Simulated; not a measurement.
## SrHfO3 (I4/mcm, No. 140, 10 atoms in the cell; start mp-3721; a measured phase of this formula has another space group): smallest direct gap on the k points sampled by level of theory

No measured value is used here.

```
level (code)                                 value (eV)
-------------------------------------------  ----------
LDA                                       4.02
PBEsol+SOC                                3.95
dielectric-dependent PBEsol hybrid        6.20
HSE06+SOC                                 5.67
PBE0                                      6.57
```

Computed values are for a static lattice. Spin–orbit coupling is included only where a level's name says +SOC; with heavier elements it mostly lowers gaps and can invert bands.  Values are at the PBEsol cell. Cutoffs and k meshes differ between the levels. The program's density-functional and Hartree–Fock values are scalar-relativistic unless marked +SOC, with PAW data made under PBE.

A start named mp-… is a Materials Project structure, which need not be a measured phase.

The program is a quantum-chemistry and plane-wave code.
